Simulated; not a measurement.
**Input and output of a self-consistent single point for HfO2 (Fm-3m, 3 atoms in the cell) (unnamed code)**

Computed with PBE0, PAW files made with PBE (plane waves; the unnamed code).

This input was run:

Unnamed-code input:
```yaml
crystal:
  lattice:
    - [0.00000000, 2.47104200, 2.47104200]
    - [2.47104200, 0.00000000, 2.47104200]
    - [2.47104200, 2.47104200, 0.00000000]
  atoms:
    - { symbol: Hf, position: [0.00000000, 0.00000000, 0.00000000] }
    - { symbol: O, position: [0.75000000, 0.75000000, 0.75000000] }
    - { symbol: O, position: [0.25000000, 0.25000000, 0.25000000] }
basis:
  ecutwfc: 420.0 eV
kpoints:
  mp_grid: { grid: [8, 8, 8] }
hamiltonian:
  xc: pbe0
  pseudopotentials: { paw: { folder: ./paw }, kind: paw }
scf:
  occupations: { method: gaussian, width: 0.02 eV }
output:
  forces: true
  eigenvalues: true
  stress: true
```

Output (repeated stretches shortened):

```
WARN output.stress: scf.convergence.dr2_threshold = 1e-7 eV (the SCF's general default) is looser than the 3e-10 eV advised for a printed stress (1e-10 eV for …
WARN output.stress: scf.exx.energy_threshold = 1e-6 eV is looser than the 3e-8 eV advised for a stress under a hybrid functional (1e-8 eV for each atom of the …
WARN dft: RAYON_NUM_THREADS=1 ignored (pool sized by the plan → 1); use --threads N
Pseudopotentials: kind: paw
Pseudopotential: Hf, paw, valence charge 26
Pseudopotential: O, paw, valence charge 6
Crystal: 3 atoms, lattice volume = 30.177 Å³
Basis set: ecut = 420 eV, 609 PW (Γ), exchange–correlation on 48×48×48 points (8 copies of the dense FFT grid, shifted against one another)
Bands: 23, of which v1, the nominal top of the filled ones, is band 19 counted from 1 (18 counted from 0)
Symmetry: 48 space group operations
Space group: Fm-3m (ITA 225), of the structure as read, at distance tolerance 3.1e-5 Å
k-points: 29 of 512
PAW frozen core: Hf, regenerated for the run's functional, and the local potential with it
PAW frozen core: O, regenerated for the run's functional, and the local potential with it
Initial density: superposition of atomic densities (chi_scale 0.1, normalization cell, long waves kept (reshape's long-wave potential 0.00 eV rms))
Initial wavefunctions: pseudopotential atomic-orbital guess
Eigensolver: davidson
Functional: x = pbe(κ = 0.804, μ = 0.2195149727645171), c = pbe(β = 0.06672455060314922), warm-up for x = 0.75 pbe(κ = 0.804, μ = 0.2195149727645171) + 0.25 exact, c = pbe(β = 0.06672455060314922)
   [... inner SCF lines left out ...]
SCF 1 stopped early in 6 iterations: F = -16862.023926 eV  dr2 = 2.38e-5
Functional: x = 0.75 pbe(κ = 0.804, μ = 0.2195149727645171) + 0.25 exact, c = pbe(β = 0.06672455060314922)
Exchange kernel: α = 0.2500, full range, Wigner–Seitz truncation, v(0) = 21504.9793 eV·Å³, q-mesh 8×8×8, nearest image of the exchange supercell L = 27.96 Å, …
SCF 2 stopped early in 6 iterations: F = -16860.175621 eV  dr2 = 7.35e-6
hybrid outer 1: dexx = +2.433e-2 eV, tail = 1.06e-3 eV
Exchange kernel: α = 0.2500, full range, Wigner–Seitz truncation, v(0) = 21504.9793 eV·Å³, q-mesh 8×8×8, nearest image of the exchange supercell L = 27.96 Å, …
SCF 3 converged in 5 iterations: F = -16860.175158 eV  dr2 = 1.74e-9
hybrid outer 2: dexx = +2.747e-6 eV, tail = 1.53e-7 eV, Δε = 2.96e-3 eV (about 1.12e-4 eV left of the loop's levels)
Exchange kernel: α = 0.2500, full range, Wigner–Seitz truncation, v(0) = 21504.9793 eV·Å³, q-mesh 8×8×8, nearest image of the exchange supercell L = 27.96 Å, …
SCF 4 converged in 2 iterations: F = -16860.175158 eV  dr2 = 4.23e-10
hybrid outer 3: dexx = +2.059e-9 eV, tail = 1.31e-9 eV, Δε = 1.39e-4 eV (about 2.51e-5 eV left of the loop's levels), ΔF = 3.18e-18 eV/Å (tail 3.29e-18)
hybrid SCF converged: 3 outer / 13 inner (+6 warm-up), last move |dexx| = 2.06e-9 eV, tail = 1.31e-9 eV
Stability not checked (fock_operator)
Free energy (F): -16860.175158 eV
Frozen-core exchange: fock
Harris-Foulkes:  -16860.175158 eV  (|F-HF|=7.64e-11)
Internal energy: -16860.175158 eV  (E = F + TS)
E sigma→0 (E₀):  -16860.175158 eV
Fermi energy:    18.080602 eV
--- Per-component energies (eV) ---
  E_band       = -46.360085
  E_kinetic    = 748.647766
  E_local      = -6740.043443  (includes V_loc(G=0)·N_el)
  E_nonlocal   = 154.435077
  E_hartree    = 3239.755503
  E_xc         = -316.271242
  E_vxc        = -338.722048  (∫ρ·V_xc dr)
  E_exx        = -171.159081  (= α·E_x^exact, valence–valence)
  E_paw        = -7937.087250  (= ΣΔE_a)
  E_vpaw       = -7.871722  (= ΣTr[D̂ρ^β])
  E_aug_tail   = 0.001633  (compensation charges beyond the density's cutoff)
  E_ewald      = -5839.515904
  E_core_change = 1.061781  (= ΣΔE_core)
  E_smearing   = -0.000000  (= −TS)
  E_closure    = -0.000000  (closes the sum)
  Σ components = -16860.175158   (vs F -16860.175158, Δ=0.00e0)
--- Forces (eV/Å), atoms counted from 1 ---
  atom   1  Hf     0.00000000     0.00000000     0.00000000
   [... zero for the other atoms too ...]
  max |Σ_I F_I| component: 1.45e-18 eV/Å
--- Stress (GPa, compression-positive) ---
       21.755249      -0.000000       0.000000
        0.000000      21.755249       0.000000
        0.000000       0.000000      21.755249
  P = ⅓ Tr σ = 21.7552 GPa (217.552 kbar)
  The stress holds the Pulay correction. Without it, at fixed plane waves, as pw.x and ABINIT print it: P = 21.2919 GPa
--- Band table (eV; the first three rows and the last of 29) ---
  k-point 0: bands = ["-48.4693", "-15.6145", "-15.6145", "-15.6145", "-6.1242", "-2.7997", "1.6929", "1.6929", "1.6929", "1.7681", "1.7681", "1.7681", "2.0590", "8.5293", "8.5293", "8.5293", "14.1856", "14.1856", "14.1856", "21.3961", "21.3961", [...]
  k-point 1: bands = ["-48.4654", "-15.7417", "-15.6276", "-15.6276", "-5.8426", "-2.9667", "1.6968", "1.6968", "1.6980", "1.7615", "1.7615", "1.7682", "1.9881", "8.7144", "8.7144", "9.0695", "13.6978", "13.8689", "13.8689", "21.7411", "21.7411", [...]
  k-point 2: bands = ["-48.4562", "-16.0279", "-15.6591", "-15.6591", "-5.2157", "-3.2736", "1.7045", "1.7045", "1.7134", "1.7488", "1.7488", "1.7685", "1.8686", "9.1644", "9.1644", "10.2859", "12.6821", "13.2737", "13.2737", "22.2776", "22.2776", [...]
  k-point 28: bands = ["-48.4344", "-16.1476", "-16.1476", "-15.8363", "-3.6938", "-3.6938", "1.6946", "1.7220", "1.7294", "1.7315", "1.7315", "1.7663", "1.7663", "8.7590", "9.0403", "11.9004", "11.9004", "13.2211", "14.6436", "22.4599", "23.0286", [...]
```

The run converged, with 19 iterations in all over 4 SCF loops.

The starting cell comes from a database of computed structures (which also holds hypothetical and non-ambient phases and stackings), without a prior relaxation at this level. Its lattice was rescaled by a random factor within 2.5 % of one. Spin-orbit coupling is off. With a pressure of about 22 GPa the cell is away from its equilibrium volume at this level. The unnamed code's pressure includes its estimate of the finite-basis (Pulay) stress.

Cost on one core of a shared machine: roughly 60 s.
